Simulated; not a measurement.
The reference is Ti$_{2}$InB$_{2}$ (space group P-6m2, No. 187; a = 3.082 Å, c = 7.936 Å; a layered ternary boride that has been synthesised). Axes: x lies along a and z along c of the hexagonal cell.

(Cell as relaxed with PBE.)

Levels (PAW): PBE (420 eV, scalar-relativistic without spin-orbit coupling); PBEsol (420 eV, no SOC).

Each level relaxes its own structure.

```json
[
 {"base": "volume per atom", "PBE": "13.06 Å³", "PBEsol": "12.66 Å³"},
 {"base": "lattice parameter a", "PBE": "3.082 Å", "PBEsol": "3.056 Å"},
 {"base": "band gap", "PBE": "zero", "PBEsol": "zero"}
]
```

Perturbation: biaxial strain −2.47 %, plane normal [001], relaxed out of plane (Cartesian); in-plane vectors clamped, the third vector and the atoms free.

```csv
quantity,PBE,PBEsol
volume per atom,12.56 Å³,[?]
"pressure (mean of the normal stresses, compression positive)",7.1 GPa,[?]
```

Predict the PBEsol column.


- volume per atom, PBEsol: 12.18 Å³
- pressure (mean of the normal stresses, compression positive), PBEsol: 7.5 GPa

PBE's volume per atom lies 0.38 Å³ above PBEsol's (3.1 %); PBE's pressure lies 0.4 GPa below PBEsol's. Neither level is exact; PBEsol is the comparison here, not a measurement.

Whether these cells are dynamically stable was not tested. All final runs are without spin polarisation. An odd electron count without spin: Ti2InB2.
